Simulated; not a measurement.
Worked example: self-consistent single point of MgCu4Sn (F-43m, 6 atoms in the cell) in the unnamed code.

Level of theory: PBEsol with spin-orbit coupling, PAW files made with PBE (plane waves; the unnamed code).

```
CELL_PARAMETERS angstrom
      0.00000     3.45038     3.45038
      3.45038     0.00000     3.45038
      3.45038     3.45038     0.00000
ATOMIC_POSITIONS crystal
  Mg 0.75000 0.75000 0.75000
  Cu 0.87350 0.37550 0.37550
  Cu 0.37550 0.37550 0.87350
  Cu 0.37550 0.87350 0.37550
  Cu 0.37550 0.37550 0.37550
  Sn 0.00000 0.00000 0.00000
```

Reference input (self-consistent single point, DFT, PBEsol, plane waves, PAW files made with PBE): kpoints.mp_grid.grid = 9 9 9; hamiltonian.xc = pbesol; hamiltonian.pseudopotentials = {kind: paw} (the program's default PAW files); scf.occupations.method = fermi_dirac; scf.occupations.width = 0.1 eV. This run's input differs from it in these lines:

Unnamed-code input:
```diff
@@ -20,3 +20,6 @@
     paw: { folder: ./paw }
-    kind: paw
+    kind: paw_fr
+magnetization:
+  noncollinear: true
+  spin_orbit: true
 scf:
```

Log, with long lists cut:

```
SCF iter   1: F=—  HF=-34227.775541 eV  |F-HF|=—  |Δ(HF+E_count)|=         —  Δρ=2.88e-1  dr2=4.42e1  dr2_m=0.00e0 (ungated)  ethr=3.10e-3  |M|=0.00e0 ∫|m|=0.00e0 μB  |m|>n=0.0e0 m-floor=0.0e0 τ_xc=0.0e0  β_m=0.30  ⟨swp⟩=6.7  Hψ=19572  notcnv=0  defer=137
all-band conjugate gradients solve this SCF's bands
preconditioner: auto → Kerker (q_TF=auto, 2.819 Å⁻¹)
spin=Noncollinear: Kerker preconditioning applied to the charge; magnetization (m_x, m_y, m_z) channels mix plain (no charge-response kernel on spin).
   [... lines left out ...]
SCF iter  10: F=—  HF=-34221.440792 eV  |F-HF|=—  |Δ(HF+E_count)|=   2.21e-6  Δρ=1.06e-5  dr2=1.72e-7  dr2_m=0.00e0 (ungated)  ethr=1.06e-8  |M|=0.00e0 ∫|m|=0.00e0 μB  |m|>n=0.0e0 m-floor=0.0e0 τ_xc=0.0e0  β_m=0.98  ⟨swp⟩=2.0  Hψ=5450  notcnv=0  defer=320
SCF iter  11: F=-34221.440792 eV  HF=-34221.440792 eV  |F-HF|=2.05e-8  |Δ(HF+E_count)|=   7.14e-8  Δρ=3.43e-6  dr2=1.39e-8  dr2_m=0.00e0 (ungated)  ethr=1.00e-10  |M|=0.00e0 ∫|m|=0.00e0 μB  |m|>n=0.0e0 m-floor=0.0e0 τ_xc=0.0e0  ⟨swp⟩=10.2  Hψ=18974  notcnv=0
SCF 1 converged in 11 iterations: F = -34221.440792 eV  dr2 = 1.39e-8
Magnetization: |M| = 0.0000 μB,  M = (+0.0000, +0.0000, +0.0000) μB
Absolute magnetization: 0.0000 μB (∫|m|)
  site 0: m = (+0.0000, +0.0000, +0.0000) μB, |m| = 0.0000 μB  (R = 1.18 Å)
  site 1: m = (+0.0000, +0.0000, +0.0000) μB, |m| = 0.0000 μB  (R = 1.00 Å)
  site 2: m = (+0.0000, +0.0000, +0.0000) μB, |m| = 0.0000 μB  (R = 1.00 Å)
  site 3: m = (+0.0000, +0.0000, +0.0000) μB, |m| = 0.0000 μB  (R = 1.00 Å)
  site 4: m = (+0.0000, +0.0000, +0.0000) μB, |m| = 0.0000 μB  (R = 1.00 Å)
  site 5: m = (+0.0000, +0.0000, +0.0000) μB, |m| = 0.0000 μB  (R = 1.18 Å)
Free energy (F): -34221.440792 eV
Internal energy: -34221.402805 eV  (E = F + TS)
E sigma→0 (E₀):  -34221.421799 eV
Entropy (-TS):   -0.037987 eV (-6.331 meV/atom)
Fermi energy:    14.973153 eV
   [... lines left out ...]
  atom   6  Sn    -0.00000000    -0.00000000     0.00000000
--- Stress (GPa, compression-positive) ---
        3.446453       0.000000      -0.000000
       -0.000000       3.446453       0.000000
       -0.000000       0.000000       3.446453
  P = ⅓ Tr σ = 3.4465 GPa (34.465 kbar)
  The stress holds the Pulay correction. Without it, at fixed plane waves, as pw.x and ABINIT print it: P = 3.3539 GPa
```

The run converged in 11 iterations. Against the reference run the pressure hardly changes (3.49 to 3.45 GPa) and the largest force stays at 0.032 eV/Å.

The starting cell comes from a database of computed structures (which also holds hypothetical and non-ambient phases and stackings), without a prior relaxation at this level. Its lattice was rescaled by a random factor within 2.5 % of one. With a pressure of about 3 GPa the cell is away from its equilibrium volume at this level. The unnamed code's pressure includes its estimate of the finite-basis (Pulay) stress.

Cost on one core of a shared machine: roughly 40 s.
